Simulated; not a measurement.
wurtzite ZnO, (10-10) cell, strained to ZnO -1.0% (held in plane at the lattice of ZnO strained by -1 %): strain -1.00 and -1.00 % in plane, +1.07 % along the normal after relaxing.

```xyz
8
Lattice="3.2467 0.0000 0.0000 0.0000 5.2409 0.0000 0.0000 0.0000 5.7408" Properties=species:S:1:pos:R:3 pbc="T T T"
Zn     0.0000    -0.0149    -0.0064
O      0.0000     1.9855    -0.0128
Zn     1.6233     2.6055     0.9632
O      1.6233     4.6059     0.9696
Zn     1.6233    -0.0149     2.8640
O      1.6233     1.9855     2.8576
Zn     0.0000     2.6055     3.8336
O      0.0000     4.6059     3.8400
```

Values marked by level come from PBE (plane waves to 420 eV, PAW); PBE with spin-orbit coupling (plane waves to 420 eV, PAW); HSE06 (plane waves to 420 eV, PAW); HSE06 with spin-orbit coupling (plane waves to 420 eV, PAW). Geometries and values that name no level are of the first. Values not marked SOC have no spin–orbit coupling; PBE gaps are too small against experiment. Its k-point mesh 10×6×6, Fermi–Dirac width 0.01 eV. HSE06 ran on meshes of its own (6×4×4, 5×3×3); its edges and gaps are taken over the mesh and over extra points off it, mostly where PBE has its edges.

All levels ran on one geometry.

```json
[
 {"level": "PBE", "mesh": "10×6×6", "gap (eV)": "0.74", "valence edge over the mean potential (eV)": "3.19", "conduction edge (eV)": "3.94"},
 {"level": "HSE06", "mesh": "6×4×4", "gap (eV)": "(withheld)", "valence edge over the mean potential (eV)": "(withheld)", "conduction edge (eV)": "(withheld)"},
 {"level": "PBE+SOC", "mesh": "10×6×6", "gap (eV)": "0.74", "valence edge over the mean potential (eV)": "3.20", "conduction edge (eV)": "3.94"},
 {"level": "HSE06+SOC", "mesh": "5×3×3", "gap (eV)": "(withheld)", "valence edge over the mean potential (eV)": "(withheld)", "conduction edge (eV)": "(withheld)"}
]
```

**Question.** What belongs in the gaps?

**Answer.** 
- HSE06, gap (eV): 2.43
- HSE06, valence edge over the mean potential (eV): 1.93
- HSE06, conduction edge (eV): 4.36
- HSE06+SOC, gap (eV): 2.43
- HSE06+SOC, valence edge over the mean potential (eV): 1.93
- HSE06+SOC, conduction edge (eV): 4.36
